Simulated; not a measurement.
The starting structures come from a database of crystals and need not be the phases stable at ambient conditions.

 Where the default PAW files enter, the runs use the earlier of the program's two default sets.

By LDA and PBEsol, the system below comes out a metal.

Consider the following.

```xyz
4
Lattice="2.9111 0.0000 0.0000 -1.4556 2.5211 0.0000 0.0000 0.0000 9.4637" Properties=species:S:1:pos:R:3 pbc="T T T"
Ag     0.0000     0.0000     0.0000
Ag     0.0000     0.0000     4.7319
Ag     0.0000     1.6807     2.3659
Ag     1.4556     0.8404     7.0978
```

Space group of this cell: P6_3/mmc. The cell is taken as given; by PBEsol its mean pressure is -4.3 GPa.

The current runs along the normal of the first two printed vectors, the (001) plane. All runs by the program, plane waves and PAW, without spin-orbit coupling; the base is PBEsol. The k-mesh across the current is 42×42 in the two runs whose lengths across it are scaled by 0.98, and 36×36 in the others, so small differences in G/A between these two groups may come from the mesh.

| run | mean pressure (GPa) | G/A, both spins (10¹⁵ S/m²) |
|---|---|---|
| base | -4.3 | 0.86 |
| all lengths scaled by 0.98 | 2.5 | 0.87 |
| all lengths scaled by 1.02 | -8.9 | ___ |
| lda in place of pbesol | -8.8 | 0.86 |
| lengths across the current scaled by 0.98, ions clamped | 0.0 | 0.83 |
| lengths across the current scaled by 1.02, ions clamped | -7.5 | 0.85 |
| lengths along the current scaled by 0.97, ions clamped | -1.0 | 0.89 |
| lengths along the current scaled by 1.03, ions clamped | -6.8 | ___ |

What belongs in the gaps?


- all lengths scaled by 1.02, G/A, both spins (10¹⁵ S/m²): 0.82
- lengths along the current scaled by 1.03, ions clamped, G/A, both spins (10¹⁵ S/m²): 0.81
